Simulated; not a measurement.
An input for TiSe2 alone, frozen as in the stack (TiSe2 octahedral (1T)):

Input:
```yaml
crystal:
  lattice:
    - [3.48297305, 0.0, 0.0]
    - [-1.741486525, 3.016343142, 0.0]
    - [0.0, 0.0, 27.3]
  atoms:
    - { symbol: Se, position: [0.333333333, 0.666666667, 0.562805711] }
    - { symbol: Ti, position: [0.666666667, 0.333333333, 0.619680881] }
    - { symbol: Se, position: [0.0, 0.0, 0.677160057] }
  symmetry: { detect: true }
basis:
  ecutwfc: 500
  ecutrho_ratio: 4
  xc_grid: 4
kpoints:
  mp_grid: { grid: [15, 15, 1] }
hamiltonian:
  xc: r2scan
  dispersion: none
  pseudopotentials: { kind: paw }
scf:
  n_extra_bands: 15
  occupations: { method: fermi_dirac, width: 0.05 }
  convergence: { dr2_threshold: 0.000000001 }
output:
  eigenvalues: true
efield:
  axis: 3
  dipole_correction: true
```

These are r2SCAN (plane waves to 500 eV, PAW) values and carry that method's errors. No spin–orbit coupling; the runs are not spin-polarised. Its k-point mesh 15×15×1, Fermi–Dirac width 0.05 eV. A dipole correction is on.

Question: Write the closing report of this run, without the band table and long remarks, to eight decimals at most.

Answer: 
```
SCF converged after 12 iterations
an eigenvalue changed by more than its tolerance at an iteration that met the thresholds in force, so the SCF went on 2 times, its first undamped step at …
Free energy (F): -13464.438745 eV
Harris-Foulkes:  -13464.438745 eV  (|F-HF|=2.18e-10)
Internal energy: -13464.432265 eV  (E = F + TS)
E sigma→0 (E₀):  -13464.435505 eV
Entropy (-TS):   -0.006481 eV (-2.160 meV/atom)
Fermi energy:    -2.014629 eV
Dipole field:    D = -0.001149 V/Å  (p = -0.001821 e·Å, saw-weighted, corrected)
Work function:   Φ+ = 5.4204 eV   Φ− = 5.3890 eV
Levels:          The Fermi level and band energies are counted from a zero that moves with the ramp; work functions are not
--- Per-component energies (eV) ---
  E_band       = -1471.067603
  E_kinetic    = 510.569948
  E_local      = -56635.082525  (includes V_loc(G=0)·N_el)
  E_nonlocal   = -1185.416215
  E_hartree    = 27964.578605
  E_xc         = -290.981680
  E_vxc        = -346.345028  (∫ρ·V_xc dr)
  E_paw        = -4905.224704  (= ΣΔE_a)
  E_vpaw       = 236.326101  (= ΣTr[D̂ρ^β])
  E_aug_tail   = -0.000327  (compensation charges beyond the density's cutoff)
  E_vtau       = 19.724450  (kinetic-family band-sum trace: ∫τ·v_τ [+ j·A + Jᵃ·Aᵃ] dr)
  E_efield     = 0.000001  (sawtooth field / dipole correction)
  E_vefield    = -0.000112  (∫n·V_field dr)
  E_ewald      = 21080.907632
  E_core_change = -3.782998  (= ΣΔE_core)
  E_smearing   = -0.006481  (= −TS)
  E_closure    = 0.000000  (closes the sum)
  Σ components = -13464.438745   (vs F -13464.438745, Δ=0.00e0)
```

Cost: about 50 core-seconds (a rough figure).
